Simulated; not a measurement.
MgSe (Fm-3m), PBEsol with spin-orbit coupling, rigid bands: N_c = 1.26e19 cm⁻³ at 300 K and an electron conductivity mass of 0.294 mₑ.

Task: For 1e17 electrons per cm³ at 300 K, place the Fermi level, estimate the Seebeck coefficient of a parabolic band with constant τ, and give mobility and conductivity for τ = 20 fs.

Result: The level lies k_BT ln(N_c/n) = 0.125 eV below the conduction-band minimum. S ≈ −(k_B/e)[ln(N_c/n) + 5/2] = -632 μV/K, against -631 μV/K from the full bands (mean over directions). μ = eτ/m = 120 cm²/(V·s) and σ = neμ = 1.92 S/cm. τ is assumed, not computed.

Band transport and this doping are assumed; polarons and phonon drag are left out.
